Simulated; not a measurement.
## A short convergence ladder for BP (R3m, 2 atoms in the cell)

```
CELL_PARAMETERS angstrom
      0.00000     2.28135     2.28135
      2.28135     0.00000     2.28135
      2.28135     2.28135     0.00000
ATOMIC_POSITIONS crystal
  B  0.00633 0.00633 0.00633
  P  0.25000 0.25000 0.25000
```

Base method: PBE (plane waves, PAW).

Base settings: basis.ecutwfc = 420 eV; kpoints.mp_grid.grid = 9 9 9; hamiltonian.xc = pbe; hamiltonian.pseudopotentials = {kind: paw} (the program's default PAW files); scf.occupations.method = fermi_dirac; scf.occupations.width = 0.05 eV.

**The width of Fermi-Dirac smearing**

The mesh stays at the base's, so the ladder's end is converged at best in this setting alone.

Only quantities that move along the ladder and can be compared are tabulated.

```csv
scf.occupations.width,free energy less the last step's (meV/atom),pressure (GPa),largest difference of a force vector from the last step's (eV/Å)
1 eV,-197.43,0.90,0.234
0.5 eV,-16.63,-1.27,0.073
0.2 eV,-0.35,-1.28,0.008
0.1 eV,-0.01,-1.26,0.000
0.02 eV,0.00,-1.26,0.000
```

Widest scf.occupations.width that holds the free energy within 2 meV/atom of the last step, with all finer ones: 0.2 eV; the step before is off by 17 meV/atom.

Widest scf.occupations.width that holds the forces within 0.01 eV/Å of the last step, with all finer ones: 0.2 eV; the step before is off by 0.073 eV/Å.

Widest scf.occupations.width that holds the pressure within 0.2 GPa of the last step, with all finer ones: 0.5 eV; the step before is off by 2.2 GPa.

On the base run: the starting cell has typed, rounded lattice constants, without a prior relaxation at this level. Its lattice was rescaled by up to half a per cent. One atom was moved a little off its site on purpose. In the base run, forces exceed 1 eV/Å. The program's pressure includes its estimate of the finite-basis (Pulay) stress.

Keys are those of the program.
